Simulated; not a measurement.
Consider interstitial O in quartz-type GeO2, charge state -2. The step: several atoms move together, O the farthest; the atom moves 2.17 Å along (0.08, -0.08, -0.36) of the unit cell; the moving atom starts with neighbours Ge at 1.82, Ge at 1.86 Å and ends with Ge at 1.82, Ge at 1.86 Å. DFT values are from the program (plane-wave PAW, 420 eV unless said) in a cell of 72 host sites, spin-restricted, static, with no finite-size correction. The host's phase is taken as given; its stability against other phases was not computed. The charge state is imposed; whether it is stable for some Fermi level was not computed. Sites that were not tried may lie lower. For the PBE band: the saddle point's order was not checked, and it lies on a symmetry element of the cell, where a band can be held.

```
Level                                                                      Forward barrier (eV)  Cost of the band or of the saddle's single point
-------------------------------------------------------------------------  --------------------  ------------------------------------------------
CHGNet universal potential (has no charge state), its own band                             0.39                                                 -
PBE, the Γ point alone, band relaxed                                                       0.44            about 18 core-minutes (a rough figure)
PBE, a 2×2×2 k-point mesh shifted by half a step along c, same geometries                  0.43                    around 80 core-seconds (rough)
r2SCAN at 500 eV, the Γ point alone, same geometries                                          ?            about 40 core-seconds (a rough figure)
```

Problem. Fill in the missing entries.

Solution. 
- r2SCAN at 500 eV, the Γ point alone, same geometries, Forward barrier (eV): 0.38

The program is a code for electronic structure.
